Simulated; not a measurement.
Cell and atoms of amorphous In9Ga9Zn9O35H2:

```
Ga9In9Zn9H2O35
1.0
    9.40722     0.00000     0.00000
    0.00000     9.40722     0.00000
    0.00000     0.00000     9.40722
In Ga Zn O H
9 9 9 35 2
Cartesian
  3.79491   2.67509   3.40078
  6.72508   0.01859   7.26435
  3.36801   2.01615   8.39239
  8.88806   1.46373   0.35424
  2.27359   6.02807   2.66610
  6.51583   2.18821   2.07325
  5.55216   5.71586   1.32964
  3.86302   4.57327   6.01822
  8.00744   6.23588   7.75699
  1.72748   1.39371   5.40834
  2.56052   7.79289   5.20569
  4.31786   7.44032   7.87682
  8.84896   8.37342   4.81602
  0.37794   5.32223   5.20109
  1.93493   5.89805   8.31355
  0.43760   3.02648   3.32360
  6.00562   7.17314   5.18195
  6.26934   3.22597   8.16388
  1.21587   9.35627   2.46913
  2.66422   3.66720   0.77986
  7.52302   7.94447   2.09532
  9.17776   3.12239   7.05069
  8.95092   5.06271   1.40835
  5.19810   9.22608   0.61364
  1.15251   9.11985   7.97907
  6.91451   3.93982   5.12205
  4.50484   8.81415   3.19697
  4.26848   7.77724   5.85725
  3.50980   0.73712   4.78225
  3.87855   4.71843   2.22707
  4.85740   2.83703   7.00753
  4.72648   0.18762   8.12755
  5.98536   3.64002   0.54185
  1.08391   8.81539   5.73846
  2.37126   7.65722   7.90220
  7.61915   6.27101   0.70394
  1.10334   0.26364   0.54293
  4.65848   7.36858   0.39165
  3.72775   5.46323   7.90545
  8.56584   3.01718   1.81500
  9.19104   8.05725   3.02716
  5.87353   2.77543   3.92914
  2.19643   5.94342   5.03021
  7.39465   4.30413   7.19024
  0.46179   5.03377   3.19443
  2.51376   3.19860   5.07592
  1.99267   2.65400   2.29124
  7.09226   8.94945   5.24450
  0.53827   1.23232   3.96658
  1.46502   5.37802   0.65557
  6.21679   7.28637   7.29152
  5.57514   5.34632   5.08943
  1.30794   1.67782   7.23702
  0.56037   5.10722   7.29757
  4.63539   1.02260   2.08997
  8.92850   3.57961   5.07308
  7.67010   1.81878   8.00793
  8.63469   8.36042   8.15520
  8.46002   6.62027   5.53294
  5.89530   7.39991   3.16327
  7.19106   0.30181   1.11886
  2.65885   8.04262   3.22673
  8.48330   8.33856   9.12484
  4.16595   0.89901   5.49247
```

All values below come from PBE, scalar-relativistic without spin-orbit coupling (plane waves to 420 eV, PAW). Neutral PBE cell, which sets geometry, pressure and energy: sampling: a 2×2×2 Γ-centred mesh; Fermi-Dirac width 0.02 eV; no spin polarisation. The usual formal charges leave 4 electrons over, so the level spacing at the Fermi energy parts defect or band states and needn't be the band gap.

The cell was made by melting and quenching with the CHGNet potential and then relaxed with DFT. O atoms were pushed apart under 1.9 Å during the dynamics, to hinder bonds among them. The hot cell started wider than the set density and was brought back towards it in steps. It is the lowest in DFT energy of 2 quenches. It is a model cell: composition and starting density were chosen by hand, and all elements were melted together. No dispersion term was used. Its density started from a set value of 5.89 and ended at 5.61 g/cm³. The simulated quench (nominally 530 K/ps over its main leg) is rapid and tends to freeze in more defects than a deposited or slowly cooled glass has. Values belong to this one cell and scatter from quench to quench. The volume was free in the relaxation, at fixed shape. Cycles of charging lowered its energy after that relaxation.

**Question.** Give the pressure, the energy against reference phases and the spacing of the highest filled and lowest empty levels.

**Answer.** 
* **Pressure on a 2×2×2 Γ-centred mesh**: 0.88 GPa
* **Largest force and stress component on that mesh (the relaxation ran on the zone centre alone)**: 0.28 eV/Å and 1.2 GPa
* **Energy relative to spinel ZnGa2O4 + bixbyite In2O3 + wurtzite ZnO + H2 gas + tetragonal indium (lowest mix at this level among the phases computed, not always the ambient ones)**: 0.177 eV/atom
* **Level spacing at the Fermi energy on a 2×2×2 Γ-centred mesh (PBE)**: within the smearing (under twice its width)

**Question.** At PBE and the zone centre, how localised are the states just below and above the Fermi level (participation number: the atoms over which a state spreads)?

**Answer.** The highest filled state is spread over 24.7 atoms' worth, largest on In3, with weights by element (charge in smoothed Voronoi cells) O 0.49, In 0.26, Zn 0.18. The lowest empty state is spread over 25.2 atoms' worth, largest on In4, with weights by element (charge in smoothed Voronoi cells) O 0.53, In 0.31, Zn 0.13.

The spare electrons fill defect levels or the bottom of the conduction band, and the levels at the Fermi energy are partly filled.

Cut-offs for bonds: In-In 3.12 Å, In-Ga 2.90 Å, In-Zn 2.90 Å, In-O 2.66 Å, In-H 2.08 Å, Ga-Ga 2.68 Å, Ga-Zn 2.68 Å, Ga-O 2.34 Å, Ga-H 1.84 Å, Zn-Zn 2.68 Å, Zn-O 2.46 Å, Zn-H 1.84 Å, O-O 1.58 Å, O-H 1.16 Å, H-H 0.90 Å. Two cations that share two anions don't count as bonded, nor two that share one unless they lie closer than In-In 3.04 Å, In-Ga 2.82 Å, In-Zn 2.82 Å, Ga-Ga 2.61 Å, Ga-Zn 2.61 Å, Zn-Zn 2.61 Å.
